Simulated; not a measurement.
PbTe (model structure, within 0.1 Å of P6₃/mmc, No. 194, 8 atoms in the cell; like a known high-pressure phase)

Method: PBEsol (plane waves, PAW).

Run with plane-wave cutoff 500 eV, 6×10×6 k mesh (along the axes of the cell as run), Fermi–Dirac smearing 0.05 eV, scalar-relativistic PAW data made under PBE.

Cell (relaxed at this level):

```cif
data_Pb4Te4
_chemical_formula_sum 'Pb4 Te4'
_space_group_name_H-M_alt 'Pnma'
_space_group_IT_number 62
_space_group_name_Hall '-P 2ac 2n'
_cell_length_a 7.85281
_cell_length_b 4.46703
_cell_length_c 7.73851
_cell_angle_alpha 90.000
_cell_angle_beta 90.000
_cell_angle_gamma 90.000
loop_
_atom_site_label
_atom_site_type_symbol
_atom_site_symmetry_multiplicity
_atom_site_Wyckoff_symbol
_atom_site_fract_x
_atom_site_fract_y
_atom_site_fract_z
_atom_site_occupancy
Pb1 Pb 4 c 0.00028 0.25000 0.75030 1
Te1 Te 4 c 0.24963 0.25000 0.41668 1
```

- band gap = zero (no gap)

Spin–orbit coupling is not included; it can shift volumes and moduli of such heavy elements.

Computed values are for the static lattice.

Computing time: around 15 core-minutes (rough).

A model structure was made by putting elements into a prototype or built by hand; it is no filed structure, need not be a known phase, and can be a saddle point held by its symmetry.
